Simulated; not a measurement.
Start of a relaxation of polar orthorhombic HfO2 (1 0 0) on alpha cristobalite (0 0 1), 2 Al on Hf sites and one O taken out at each interface (film strained to the substrate, faces as cut), prepared with a machine-learned potential:

```xyz
58
Lattice="5.0831 0.0000 0.0910 0.0000 5.0831 -0.1853 2.7096 0.0702 31.9133" Properties=species:S:1:pos:R:3 pbc="T T T"
Si     1.4558     0.8220     4.5856
Si     4.9652     3.4546     1.1769
Si     4.0453     1.0305     2.7824
Si     1.6664     3.4437     6.3100
O      1.8363     1.9421     5.6949
O      2.5837     0.7197     3.4031
O      3.9883     2.4114     1.9097
O      5.1261     1.2198     3.9731
O      1.2084     3.0394     0.3865
O      1.2645     4.4521     5.0947
O      3.0852     3.9348     6.9266
O      4.5095    -0.1531     1.7544
Si     1.1934     1.1979    11.8528
Si     4.1578     3.8907     8.1456
Si     3.7990     1.4339    10.0602
Si     1.6792     3.8612    13.4401
O      1.5831     2.3227    13.0003
O      2.3679     1.0689    10.7449
O      3.6487     2.8347     9.2688
O      4.8810     1.6413    11.2625
O      5.6112     3.4503     7.5640
O      0.9674     4.8013    12.3399
O      2.5132     4.5715    14.5336
O      4.2750     0.2668     9.0424
Hf     2.2486     2.2207    18.4242
Hf     4.6330     2.4346    20.6373
Al     5.1130    -0.1073    18.3320
Al     2.5742    -0.6364    16.5461
O      6.3936     1.3332    20.1692
O      4.1016     1.3462    18.8297
O      6.6658     0.4611    17.5905
O      4.2103     4.3642    16.8135
O      6.9739     2.8829    16.7230
O      5.8379     3.7919    19.3477
O      3.2313     3.5983    19.6985
Hf     1.9769     2.5842    23.6243
Hf     4.4695     2.6610    25.9377
Hf     4.5268     4.9417    23.2363
Hf     2.0500     4.7884    20.8999
O      6.3082     1.6156    25.5134
O      3.7509     1.5629    24.2779
O      3.8030     0.8114    21.5869
O      6.3236     0.8624    22.8731
O      3.2812     3.5471    22.2865
O      5.8279     3.5058    22.0164
O      5.7420     3.9370    24.6216
O      3.2198     4.0312    24.8362
Al     6.8372     2.8671    28.5868
Al     4.2012     2.6474    30.5310
Hf     4.4332     4.8700    28.5766
Hf     2.0240     5.1349    26.2466
O      4.1694     0.9603    30.3125
O      3.8459     0.9541    27.0221
O      6.4411     1.1075    28.3149
O      3.1494     3.5786    27.3346
O      5.7622     3.7837    27.2500
O      5.5266     3.4653    29.7387
O      2.9667     3.5408    29.6950
```

The numbers are results of PBE (plane waves to 420 eV, PAW), not measurements. Spin–orbit coupling is left out; the runs are not spin-polarised. Its k-point mesh 5×5×1, Fermi–Dirac width 0.05 eV.

Held fixed: cell quantities a, b, gamma; free forces relaxed under 0.04 eV/Å.

**Question.** What does it relax into, and how much energy is released?

**Answer.** The energy falls by 7.306 eV, and the end has space group P1.

```xyz
58
Lattice="5.0756 0.0088 0.2905 0.0029 5.0796 -0.2628 4.0020 -0.5048 29.4486" Properties=species:S:1:pos:R:3 pbc="T T T"
Si     1.0508     1.0547     3.8627
Si     4.8916     3.4817     0.7581
Si     3.7154     1.0829     2.1803
Si     1.2547     3.6999     5.5737
O      1.3801     2.2098     4.9441
O      2.2400     0.8772     2.7735
O      3.6761     2.3496     1.0820
O      4.7330     1.4184     3.3876
O      1.1828     3.1849     1.2501
O      0.8587     4.7329     4.3887
O      2.6957     4.0678     6.2220
O      4.1786    -0.1811     1.2957
Si     0.5932     1.4317    11.0757
Si     3.6986     4.1655     7.4990
Si     3.2329     1.7153     9.4010
Si     1.2648     4.0669    12.6614
O      0.8267     2.5737    12.1984
O      1.7121     1.4371     9.8954
O      3.2534     3.1919     8.7184
O      4.2145     1.6578    10.6877
O      5.1961     3.7451     7.0263
O      0.6264     5.0853    11.5806
O      2.8492     4.1810    12.8293
O      3.6893     0.6238     8.2849
Hf     3.3592     1.5174    16.5844
Hf     5.7873     1.8172    18.8728
Al     6.1731    -0.8383    16.4981
Al     3.7124    -1.1998    14.5618
O      7.4486     0.5989    18.5951
O      5.0415     0.3010    17.3422
O      7.7927    -0.2457    16.0174
O      5.5008     4.3033    14.4311
O      8.9103     2.2723    15.1760
O      6.6677     2.6921    17.0226
O      4.2163     2.8213    17.9733
Hf     3.6984     1.6082    21.9548
Hf     6.2171     2.1041    24.3925
Hf     5.9780     4.1168    21.5601
Hf     3.4624     4.3531    19.1241
O      7.8379     0.8435    24.0457
O      5.2067     0.6019    22.9967
O      4.9740     0.4510    20.2561
O      7.6027     0.2337    21.3648
O      4.4885     2.9960    20.6016
O      6.9231     3.1805    19.8513
O      7.2019     2.9041    22.6521
O      4.7611     3.1739    23.2594
Al     8.5559     2.3431    27.1151
Al     6.0883     2.0639    29.2653
Hf     6.3723     4.5466    26.9404
Hf     3.9591     4.6540    24.5243
O      5.8782     0.4051    28.7915
O      5.5424     0.5686    25.5991
O      8.1136     0.5933    26.8132
O      4.9221     3.1819    25.9367
O      7.5767     3.2544    25.5128
O      7.0709     2.9282    28.0333
O      4.3929     2.6622    28.3989
```
